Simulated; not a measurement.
A (0001) superlattice of 6 layers of GaN and 6 of Al0.875Ga0.125N (both in the wurtzite type), in-plane lattice that of AlN; the cell holds Ga27N48Al21 (the alloy is one fixed pattern in a 16-atom cell, repeated, and so ordered). The layers are 15.9 Å (GaN) and 15.2 Å (Al0.875Ga0.125N) thick, and the averaged potential energy of an electron has a slope of -3.5 MV/cm × e in GaN.

The numbers are results of PBE (plane waves to 420 eV, PAW), not measurements. No spin–orbit coupling. Its k-point mesh 5×5×1, Fermi–Dirac width 0.01 eV.

Q: What slope does periodicity ask of Al0.875Ga0.125N, and what drop builds up across GaN?

A: The potential must return over a period, so the slope in Al0.875Ga0.125N is −(-3.5) × 15.9 / 15.2 = +3.7 MV/cm × e if the steps at the two interfaces cancel; the supercell shows +3.7. The drop across GaN is about 0.55 eV.
